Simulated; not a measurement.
Take PtSe$_{2}$ in the CdI2 type structure (space group P-3m1, No. 164; a = 3.7722 Å, c = 4.8212 Å; layered; relaxed with 0.1 eV smearing) as the base.

Method: PBE-D3(BJ), scalar-relativistic without spin-orbit coupling.

For the base:

The pressure is 0.0 GPa and the band gap is zero.

The change: every lattice vector is shortened by 2.50 %, atoms relaxed at fixed cell.

**Question.** What does the calculation give for the energy relative to the base after the change?

**Answer.** The energy rises by 32 meV/atom.

**Question.** What does the calculation give for the largest internal atomic displacement after the change?

**Answer.** The largest internal atomic displacement comes out as 0.060 Å.

**Question.** What happens to the pressure?

**Answer.** The pressure (mean of the normal stresses, compression positive) goes from zero to 7.6 GPa.

**Question.** What does the calculation give for the band gap after the change?

**Answer.** The band gap stays zero.

The cells carry an imposed strain or load. No phonon test of stability was made. The final runs are not spin-polarised. The zero gap of the base is that of a semimetal, whose filled and empty bands overlap; bulk PtSe2 is known to be one.
